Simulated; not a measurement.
Band offset of SrO/KF (001) on SrO by the potential line-up, from a (001) superlattice of 8 layers of SrO and 8 of KF (both in the rock salt type), in-plane lattice that of SrO; the cell holds Sr8O8K8F8. Offsets are the edge of KF less that of SrO.

Values marked by level come from PBE (plane waves to 420 eV, PAW); HSE06 (plane waves to 420 eV, PAW). Geometries and values that name no level are of the first. No spin–orbit coupling; PBE gaps are too small against experiment. Its k-point mesh 7×7×1, Fermi–Dirac width 0.01 eV. HSE06 ran on meshes of its own (6×6×4); its edges and gaps are taken over the mesh and over extra points off it, mostly where PBE has its edges.

```tsv
quantity (eV)	SrO	KF
valence edge over the bulk's mean potential (HSE06)	4.371	-2.853
conduction edge over the same (HSE06)	9.169	5.386
```

In the superlattice the mean electrostatic potential energy in KF lies +3.454 eV against that in SrO (PBE).

Problem. Work out the offsets and the type of alignment.

Solution. Valence: -2.853 − (4.371) + (+3.454) = -3.77 eV. Conduction: 5.386 − (9.169) + (+3.454) = -0.33 eV. The junction is type II (staggered).
